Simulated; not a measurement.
Base system: MgSe in the rock salt structure (space group Fm-3m, No. 225; a = 5.508 Å). Axes: x, y, z lie along the cube axes.

All numbers come from PBE, PAW, 420 eV (no spin-orbit coupling).

For the base:

| Item | Value |
|---|---|
| Valence-band top at Γ | 0.00, 0.00, 0.00 eV |
| Volume per atom | 20.89 Å³ |

The change: biaxial strain +1.00 %, plane normal [001], relaxed out of plane (Cartesian); in-plane vectors clamped, the third vector and the atoms free.

**Question.** What happens to the energy relative to the base?

**Answer.** The energy rises by 1.6 meV/atom.

**Question.** How does this affect the in-plane stress?

**Answer.** The mean in-plane stress (compression positive) comes out as -1.2 GPa.

**Question.** What does the calculation give for the valence-band top at Γ after the change?

**Answer.** The valence-band top at Γ (three highest levels, from the VBM) goes from 0.00, 0.00, 0.00 eV to 0.00, 0.00, -0.08 eV.

**Question.** Predict the new volume per atom.

**Answer.** The volume per atom grows by 0.30 Å³ to 21.19 Å³.

The levels and masses belong to the bands next to the band gap. No phonon test of stability was made.
